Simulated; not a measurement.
Consider CsPbCl$_{3}$ in the cubic perovskite structure (space group Pm-3m, No. 221; a = 5.7356 Å). Axes: x, y, z lie along the cube axes.

The values are results of Kohn–Sham DFT with the PBE functional, run with PAW and 420 eV plane waves, spin-orbit coupling left out, not measurements.

The change: uniaxial strain ε_yy = −0.94 %, all other strain components held at zero; the atoms relax in the strained cell.

Question: Predict the stress tensor and what it implies for the stiffness.

Answer: Stress of the strained cell less that of the base (GPa, compression positive):
```
   0.08    0.00    0.00
   0.00    0.49    0.00
   0.00    0.00    0.08
```

Then −Δσ_ii/ε with ε = -0.0094 gives relaxed-ion elastic constants: C22 ≈ 52 GPa.

No phonon test of stability was made. Many cubic perovskites are stable only at high temperature; tilts and polar distortions were not tested. This is not the structure that CsPbCl3 has at room temperature and ambient pressure.
